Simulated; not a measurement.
Where the default PAW files enter, the runs use the earlier of the program's two default sets.

## Evanescent states of ZnS (P6_3mc, 12 atoms a cell, 19.5 Å³ an atom) along the normal of (100)

These are r2SCAN (plane waves, PAW) values and carry that method's errors.

The gap is the functional's own, uncorrected, and κ follows it; spin-orbit coupling is left out.

Energies count from the valence-band top; κ is the least over a 8×2 mesh across the current.

```csv
E (eV),κ (1/Å),where
0.07,0.058,Γ
0.21,0.097,Γ
0.35,0.121,Γ
0.49,0.139,Γ
0.63,0.152,Γ
0.77,[?],Γ
0.91,[?],Γ
1.05,[?],Γ
1.19,[?],Γ
1.33,[?],Γ
1.47,[?],Γ
1.61,[?],Γ
1.75,[?],Γ
1.89,[?],Γ
2.03,[?],Γ
2.17,0.148,Γ
2.31,0.133,Γ
2.45,0.113,Γ
2.59,0.083,Γ
2.73,0.008,Γ
```

Question: Some entries are withheld; supply them.

Answer: 
- 0.77, κ (1/Å): 0.162
- 0.91, κ (1/Å): 0.170
- 1.05, κ (1/Å): 0.175
- 1.19, κ (1/Å): 0.179
- 1.33, κ (1/Å): 0.180
- 1.47, κ (1/Å): 0.180
- 1.61, κ (1/Å): 0.178
- 1.75, κ (1/Å): 0.174
- 1.89, κ (1/Å): 0.168
- 2.03, κ (1/Å): 0.160
